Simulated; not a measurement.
A 108-atom cell of Al vacancy + C interstitial in fcc Al, charge 0, off equilibrium (a step of a relaxation). Computed with PBE, PAW (plane waves to 420 eV). 4×4×4 shifted k-points, no spin polarisation. The relaxation began from host sites. No random moves were made, so the site's symmetry is held. Other starts of this defect can end lower.

```
108
Lattice="12.126 0.000 0.000 0.000 12.126 0.000 0.000 0.000 12.126" Properties=species:S:1:pos:R:3 pbc="T T T"
Al    -0.042     2.018     2.018
Al     2.007     0.000     2.029
Al     2.007     2.029     0.000
Al    -0.003     0.000     4.018
Al     0.004     2.012     6.063
Al     2.012     0.000     6.063
Al     2.013     2.017     4.028
Al    -0.003     0.000     8.108
Al    -0.042     2.018    10.108
Al     2.007     0.000    10.097
Al     2.013     2.017     8.098
Al    -0.003     4.018     0.000
Al     0.004     6.063     2.012
Al     2.013     4.028     2.017
Al     2.012     6.063     0.000
Al     0.004     4.032     4.032
Al    -0.004     6.063     6.063
Al     2.017     4.034     6.063
Al     2.017     6.063     4.034
Al     0.004     4.032     8.094
Al     0.004     6.063    10.114
Al     2.013     4.028    10.109
Al     2.017     6.063     8.092
Al    -0.003     8.108     0.000
Al    -0.042    10.108     2.018
Al     2.013     8.098     2.017
Al     2.007    10.097     0.000
Al     0.004     8.094     4.032
Al     0.004    10.114     6.063
Al     2.017     8.092     6.063
Al     2.013    10.109     4.028
Al     0.004     8.094     8.094
Al    -0.042    10.108    10.108
Al     2.013     8.098    10.109
Al     2.013    10.109     8.098
Al     4.045     0.000     0.000
Al     4.039     2.015     2.015
Al     6.073     0.000     2.021
Al     6.073     2.021     0.000
Al     4.037     0.000     4.042
Al     4.033     2.020     6.063
Al     6.058     0.000     6.063
Al     6.061     2.013     4.035
Al     4.037     0.000     8.084
Al     4.039     2.015    10.111
Al     6.073     0.000    10.104
Al     6.061     2.013     8.091
Al     4.037     4.042     0.000
Al     4.033     6.063     2.020
Al     6.061     4.035     2.013
Al     6.058     6.063     0.000
Al     4.029     4.033     4.033
Al     4.035     6.063     6.063
Al     6.055     4.034     6.063
Al     6.055     6.063     4.034
Al     4.029     4.033     8.092
Al     4.033     6.063    10.106
Al     6.061     4.035    10.113
Al     6.055     6.063     8.092
Al     4.037     8.084     0.000
Al     4.039    10.111     2.015
Al     6.061     8.091     2.013
Al     6.073    10.104     0.000
Al     4.029     8.092     4.033
Al     4.033    10.106     6.063
Al     6.055     8.092     6.063
Al     6.061    10.113     4.035
Al     4.029     8.092     8.092
Al     4.039    10.111    10.111
Al     6.061     8.091    10.113
Al     6.061    10.113     8.091
Al     8.092     0.000     0.000
Al     8.095     2.014     2.014
Al    10.147     0.000     1.979
Al    10.147     1.979     0.000
Al     8.100     0.000     4.022
Al     8.083     2.016     6.063
Al    10.112     0.000     6.063
Al    10.104     2.016     4.043
Al     8.100     0.000     8.104
Al     8.095     2.014    10.111
Al    10.147     0.000    10.147
Al    10.104     2.016     8.083
Al     8.100     4.022     0.000
Al     8.083     6.063     2.016
Al    10.104     4.043     2.016
Al    10.112     6.063     0.000
Al     8.080     4.037     4.037
Al     8.096     6.063     6.063
Al    10.116     4.029     6.063
Al    10.116     6.063     4.029
Al     8.080     4.037     8.089
Al     8.083     6.063    10.110
Al    10.104     4.043    10.110
Al    10.116     6.063     8.097
Al     8.100     8.104     0.000
Al     8.095    10.111     2.014
Al    10.104     8.083     2.016
Al    10.147    10.147     0.000
Al     8.080     8.089     4.037
Al     8.083    10.110     6.063
Al    10.116     8.097     6.063
Al    10.104    10.110     4.043
Al     8.080     8.089     8.089
Al     8.095    10.111    10.111
Al    10.104     8.083    10.110
Al    10.104    10.110     8.083
C      1.640     0.000     0.000
```

**Question.** Which atoms (counted from 1) feel the largest forces, and how much energy is released by the end of this relaxation?

**Answer.** 
```
atom     Fx     Fy     Fz  size (eV/Å)
----  -----  -----  -----  -----------
C108   1.19   0.00   0.00         1.19
Al2   -0.22   0.00  -0.24         0.33
Al10  -0.22   0.00   0.24         0.33
Al3   -0.22  -0.24   0.00         0.33
Al27  -0.22   0.24   0.00         0.33
Al36  -0.27   0.00   0.00         0.27
```
Relaxation lowers the energy by 0.46 eV.
